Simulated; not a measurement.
Hypothetical P6_3/mmc SnSe2: pressure series

Consider SnSe2 in the 2H-MoS2 type structure (space group P6_3/mmc, No. 194; a = 3.770 Å, c = 11.292 Å; a hypothetical phase, not in the database extracts checked; the layers, stacked along the Cartesian z axis, have closed up on relaxation into short Se–Se contacts, so this is no longer a van der Waals layered crystal and its stiffness isn't typical of one).

Cell and atoms are relaxed at each pressure.

Calculations: PBEsol-D3(BJ) (plane waves to 420 eV, PAW, without spin-orbit coupling).

| P (GPa) | V (Å³/atom) |
|---|---|
| -2.00 | 23.955 |
| -1.00 | 23.537 |
| 0.30 | 23.054 |
| 0.70 | 22.917 |
| 1.50 | 22.656 |
| 3.00 | 22.208 |
| 5.00 | 21.678 |
| 7.50 | 21.099 |
| 10.00 | 20.590 |

**Question.** Fit a third-order Birch–Murnaghan equation of state.

**Answer.** Least squares on P(V) = (3B₀/2)[(V₀/V)^(7/3) − (V₀/V)^(5/3)]·[1 + (3/4)(B₀′ − 4)((V₀/V)^(2/3) − 1)] gives V₀ = 23.16 Å³/atom, B₀ = 65 GPa and B₀′ = 4.6.

Load acts through the strain it causes; cell and atoms are relaxed under it. No phonon test of stability was made. Competing high-pressure phases were not computed. The final runs are not spin-polarised.

The program is a code for electronic structure.
